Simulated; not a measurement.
Functionals compared on H on the 1x1 (0001) surface of hcp Ru, one in a 2x2 cell, started at the site 'hollow Ru-Ru-Ru', in the program (plane waves, PAW). The structure was relaxed with PBE; the other rows are single points on it, each with its references at the same level. Cutoff 420 eV (500 eV for r2SCAN).

Model: 17-atom slab, 6.3 Å thick at the start under the adsorbate (thin: gaps and levels are the slab's own), 6x6x1 mesh, Fermi-Dirac 0.1 eV, dipole correction, 8 atoms held, the rest relaxed; symmetry of the start imposed; no spin, no spin-orbit, no U, no dispersion correction. At the end it is bonded to 3 Ru. In PBE it is, or lies within 0.03 eV of, the lowest of the starts that converged. These notes are the PBE run's. Adsorption energies are against ½ H2(g). A negative adsorption energy means that the adsorbate is more stable on the surface than in its reference.

```csv
functional,adsorption energy (eV),work function of the top face (eV),change of the work function (eV),rough cost of the single point
PBE,-0.64,5.01,0.01,–
RPBE,___,___,___,very roughly 70 core-seconds
r2SCAN,-0.70,5.03,0.03,around 110 core-seconds (rough)
```

Q: Complete the blanks.

A: 
- RPBE, adsorption energy (eV): -0.48
- RPBE, work function of the top face (eV): 4.85
- RPBE, change of the work function (eV): 0.03

The program is an electronic-structure code.
